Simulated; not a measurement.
# Several settings converged on YGe (Cmcm, 4 atoms in the cell)

```
YGe
1.0
    2.14770    -5.37829     0.00000
    2.14770     5.37829     0.00000
    0.00000     0.00000     3.96646
Y Ge
2 2
Cartesian
  2.14770   3.88732   0.99162
  2.14770  -3.88732   2.97485
  2.14770   0.90764   0.99162
  2.14770  -0.90764   2.97485
```

Base method: LDA (PW92), default PAW files made with PBE (plane waves).

Base settings: basis.ecutwfc = 420 eV; kpoints.mp_grid.grid = 7 7 7; hamiltonian.xc = lda; hamiltonian.pseudopotentials = {kind: paw} (the program's default PAW files); scf.occupations.method = fermi_dirac; scf.occupations.width = 0.1 eV.

Core times come from one kind of shared machine, to one figure; runs under 30 s give none.

**Zone-centre phonons against the cutoff**

In this ladder: phonons.method = dfpt.

The mesh stays at the base's, so the ladder's end is converged at best in this setting alone.

Frequencies are those of the unrelaxed cell, without the LO-TO term of polar crystals.

Only quantities that move along the ladder and can be compared are tabulated.

| basis.ecutwfc | highest zone-centre frequency (cm⁻¹) | lowest optical frequency (cm⁻¹) | core time / last (rough) |
|---|---|---|---|
| 210 eV | 214.1 | 79.9 | 0.3 |
| 250 eV | 193.7 | 96.5 | 0.4 |
| 295 eV | 190.8 | 97.9 | 0.4 |
| 355 eV | 191.2 | 98.7 | 0.5 |
| 420 eV | 191.1 | 98.7 | 0.6 |
| 505 eV | 191.2 | 98.7 | 0.8 |
| 630 eV | 191.2 | 98.7 | 1 |

Coarsest basis.ecutwfc that holds the highest zone-centre frequency within 10 cm⁻¹ of the last step, with all finer ones: 250 eV, at about 0.4 of the last step's time; the step before is off by 23 cm⁻¹.

Coarsest basis.ecutwfc that holds the lowest optical frequency within 5 cm⁻¹ of the last step, with all finer ones: 250 eV, at about 0.4 of the last step's time; the step before is off by 19 cm⁻¹.

**Zone-centre phonons against the mesh**

In this ladder: phonons.method = dfpt.

Frequencies are those of the unrelaxed cell, without the LO-TO term of polar crystals.

Only quantities that move along the ladder and can be compared are tabulated.

| kpoints.mp_grid.grid | highest zone-centre frequency (cm⁻¹) | lowest optical frequency (cm⁻¹) | core time / last (rough) |
|---|---|---|---|
| 2 2 2 | 204.4 | 109.0 | – |
| 3 3 3 | 186.9 | 100.2 | – |
| 4 4 4 | 195.1 | 105.2 | 0.03 |
| 5 5 5 | 191.6 | 98.9 | 0.05 |
| 8 8 8 | 191.9 | 99.7 | 0.2 |
| 10 10 10 | 191.8 | 101.1 | 0.3 |
| 12 12 12 | 191.8 | 100.8 | 1 |

Coarsest kpoints.mp_grid.grid that holds the lowest optical frequency within 5 cm⁻¹ of the last step, with all finer ones: 3 3 3; the step before is off by 8.2 cm⁻¹.

Coarsest kpoints.mp_grid.grid that holds the highest zone-centre frequency within 10 cm⁻¹ of the last step, with all finer ones: 3 3 3; the step before is off by 13 cm⁻¹.

**The force threshold of a relaxation**

On YGe (Cm, 4 atoms in the cell): one atom moved by 0.15 angstrom.

In this ladder: relax = atoms.

The mesh stays at the base's, so the ladder's end is converged at best in this setting alone.

Only quantities that move along the ladder and can be compared are tabulated.

| relax.f_tol | largest force left (eV/Å) | relaxation steps | core time / last (rough) |
|---|---|---|---|
| 0.2 eV/Å | 0.0163 | 3 | 0.5 |
| 0.1 eV/Å | 0.0165 | 4 | 0.6 |
| 0.05 eV/Å | 0.0166 | 4 | 0.6 |
| 0.03 eV/Å | 0.0166 | 4 | 0.6 |
| 0.02 eV/Å | 0.0166 | 4 | 0.6 |
| 0.01 eV/Å | 0.0079 | 5 | 0.8 |
| 0.005 eV/Å | 0.0003 | 6 | 0.9 |
| 0.002 eV/Å | 0.0003 | 7 | 1 |
| 0.001 eV/Å | 0.0003 | 7 | 1 |

Coarsest relax.f_tol that holds the largest force left within 0.01 eV/Å of the last step, with all finer ones: 0.01 eV/Å; the step before is off by 0.016 eV/Å.

On the base run: the starting cell comes from a database of computed structures (which also holds hypothetical and non-ambient phases and stackings), without a prior relaxation at this level. Its lattice was rescaled by up to half a per cent. In the base run, with a pressure of about -5 GPa the cell is away from its equilibrium volume at this level.

Keys are those of the program.
